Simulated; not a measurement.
Consider the following.

```
LiTaO3
1.0
    2.56980     1.48368     4.59060
   -2.56980     1.48368     4.59060
    0.00000    -2.96735     4.59060
Li Ta O
2 2 6
Direct
  0.71763   0.71763   0.71763
  0.21763   0.21763   0.21763
  0.00080   0.00080   0.00080
  0.50080   0.50080   0.50080
  0.77503   0.38291   0.13545
  0.13545   0.77503   0.38291
  0.38291   0.13545   0.77503
  0.63545   0.88291   0.27503
  0.88291   0.27503   0.63545
  0.27503   0.63545   0.88291
```

Level of theory: PBEsol, rigid bands (plane waves, PAW, scalar-relativistic). Geometry: cell and atoms relaxed with PBEsol.

### Question
Predict the hole conductivity mass (n e² τ/σ) at 300 K, by direction if it differs.

### Answer
2.9 (x), 2.9 (y), 3.3 (z) mₑ.

### Question
What conductivity effective mass do dilute electrons have at 300 K?

### Answer
1.80 (x), 1.80 (y), 0.78 (z) mₑ.

### Question
And the band gap?

### Answer
3.79 eV at this level; semilocal functionals usually fall short of the measured gap.

Rigid bands, one relaxation time for all states, no polarons. Spin-orbit coupling is left out; it can shift the gap and the masses, above all through the Ta 5d states of the conduction band.
